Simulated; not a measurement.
Cubic perovskite KNbO₃ under load (space group R-3m; non-polar, with Nb held at the centre of its octahedron, unlike the ferroelectric phase that is stable at room temperature), PBEsol with spin-orbit coupling, rigid bands. Condition of this run: uniaxial stress along [111] of 2 GPa (compression positive) (the target of the relaxation). Band gap 1.48 eV, N_c = 1.93e19 cm⁻³ and N_v = 3.70e20 cm⁻³ at 300 K, conductivity masses of 0.469 mₑ (electrons) and 2.00 mₑ (holes). Take k_BT = 0.02585 eV.

Question: Find the intrinsic carrier density and the intrinsic Fermi level.

Answer: n_i = √(N_c N_v) exp(−E_g/2k_BT) = 8.45e19 × exp(−28.62) = 3.1e7 cm⁻³. The level lies (k_BT/2) ln(N_v/N_c) = 38 meV from mid-gap (positive towards the conduction band). Each 0.1 eV added to the gap lowers n_i by a factor of 6.9.

Question: A film of it is 3 nm thick. Estimate the confinement energies in an infinite well.

Answer: ħ²π²/(2m t²) = 0.376 eV·nm²/(m/mₑ × t²) gives 89.1 meV for electrons and 20.9 meV for holes, so the gap would widen to about 1.59 eV. Finite barriers and nonparabolic bands lower this, and with several valleys or bands the heaviest mass along the normal sets the lowest level, not this average.

Question: What built-in voltage has an abrupt junction with N_A = 1e17 and N_D = 1e18 cm⁻³, all dopants ionised?

Answer: V_bi = E_g/e − (k_BT/e) ln(N_c N_v/(N_A N_D)) = 1.48 − 0.02585 × 11.18 = 1.19 V, for the computed gap.

Rigid bands with the computed gap; masses take one relaxation time for all states.
